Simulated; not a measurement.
A structure of Al 3C slid on a slip plane off equilibrium:

```
CELL_PARAMETERS angstrom
      2.85810     0.00000     0.00000
     -1.42905     2.47518     0.00000
      0.28581     0.00000    21.00264
ATOMIC_POSITIONS crystal
  Al 0.00000 0.00000 0.00000
  Al 0.32222 0.66667 0.11111
  Al 0.64445 0.33333 0.22222
  Al 0.96667 0.00000 0.33333
  Al 0.28889 0.66667 0.44444
  Al 0.61111 0.33334 0.55556
  Al 0.93333 0.00000 0.66667
  Al 0.25556 0.66667 0.77778
  Al 0.57778 0.33334 0.88889
```

All values below come from PBE (plane waves to 420 eV, PAW). Spin–orbit coupling is left out. Its k-point mesh 21×21×3, Fermi–Dirac width 0.05 eV.

**Question.** What forces act on the atoms (eV/Å, in the order given)?

**Answer.** 
```json
[
 {"atom": "Al1", "Fx": "-0.145", "Fy": "-0.044", "Fz": "0.081"},
 {"atom": "Al2", "Fx": "-0.011", "Fy": "0.004", "Fz": "0.001"},
 {"atom": "Al3", "Fx": "0.006", "Fy": "0.000", "Fz": "-0.001"},
 {"atom": "Al4", "Fx": "-0.001", "Fy": "-0.001", "Fz": "0.000"},
 {"atom": "Al5", "Fx": "0.000", "Fy": "0.000", "Fz": "0.000"},
 {"atom": "Al6", "Fx": "0.001", "Fy": "0.001", "Fz": "0.000"},
 {"atom": "Al7", "Fx": "-0.006", "Fy": "0.000", "Fz": "0.001"},
 {"atom": "Al8", "Fx": "0.011", "Fy": "-0.004", "Fz": "-0.001"},
 {"atom": "Al9", "Fx": "0.145", "Fy": "0.044", "Fz": "-0.081"}
]
```
